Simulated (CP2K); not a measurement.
**Short convergence ladders for a (110) slab of AlSb (cut from a parent of space group no. 216; 8 atoms in the cell)**

```
CELL_PARAMETERS angstrom
      6.12158     0.00000     0.00000
      0.00000     4.32861     0.00000
      0.00000     0.00000    20.49289
ATOMIC_POSITIONS crystal
  Al 0.00000 0.25000 0.44719
  Al 0.50000 0.75000 0.34158
  Al 0.00000 0.25000 0.65842
  Al 0.50000 0.75000 0.55281
  Sb 0.25000 0.25000 0.34158
  Sb 0.75000 0.75000 0.44719
  Sb 0.25000 0.25000 0.55281
  Sb 0.75000 0.75000 0.65842
```

Base method: PBE, GPW, DZVP-MOLOPT-PBE-GTH basis, GTH-PBE potentials (POTENTIAL_UZH) (CP2K).

Base settings: CUTOFF = 400 Ry; REL_CUTOFF = 50 Ry; SMEAR/METHOD = FERMI_DIRAC; ELECTRONIC_TEMPERATURE = 116.05 K; KPOINTS/SCHEME = MONKHORST-PACK 2 3 1; GAMMA_CENTERED = T; XC_FUNCTIONAL = PBE; Al/BASIS_SET = DZVP-MOLOPT-PBE-GTH-q3; Al/POTENTIAL = GTH-PBE-q3; Sb/BASIS_SET = DZVP-MOLOPT-PBE-GTH-q5.

**The vacuum**

The mesh stays at the base's, so the ladder's end is converged at best in this setting alone.

Only quantities that move along the ladder and can be compared are tabulated; forces are left out, as grid noise moves with the cell; the gap is left out on so coarse a mesh.

| vacuum between outermost atoms (Å) | free energy less the last step's (meV/atom) |
|---|---|
| 3.0 | -129.55 |
| 5.0 | 4.66 |
| 7.0 | 0.57 |
| 10.0 | 0.01 |
| 14.0 | 0.00 |
| 30.0 | 0.00 |

Smallest vacuum between outermost atoms (Å) that holds the free energy within 2 meV/atom of the last step, with all finer ones: 7.0; the step before is off by 4.7 meV/atom.

**The k-point mesh**

Only quantities that move along the ladder and can be compared are tabulated.

```tsv
KPOINTS/SCHEME	free energy less the last step's (meV/atom)	largest difference of a force vector from the last step's (eV/Å)
MONKHORST-PACK 1 2 1	159.61	0.510
MONKHORST-PACK 2 3 1	42.31	0.056
MONKHORST-PACK 3 4 1	12.52	0.033
MONKHORST-PACK 4 6 1	1.34	0.008
MONKHORST-PACK 6 8 1	0.23	0.002
MONKHORST-PACK 8 11 1	0.01	0.000
MONKHORST-PACK 10 14 1	0.00	0.000
```

Coarsest KPOINTS/SCHEME that holds the forces within 0.02 eV/Å of the last step, with all finer ones: MONKHORST-PACK 4 6 1; the step before is off by 0.033 eV/Å.

Coarsest KPOINTS/SCHEME that holds the free energy within 2 meV/atom of the last step, with all finer ones: MONKHORST-PACK 4 6 1; the step before is off by 13 meV/atom.

On the base run: the starting cell has typed, rounded lattice constants, without a prior relaxation at this level. The slab is cut from that crystal, and its faces are unrelaxed. Its lattice was rescaled by up to half a per cent. Values carry the incompleteness of an atom-centred basis. In the base run, forces exceed 1 eV/Å.

Left out of this page: 1 run of the series outside the window shown, repeating another row's setting, or not comparable.
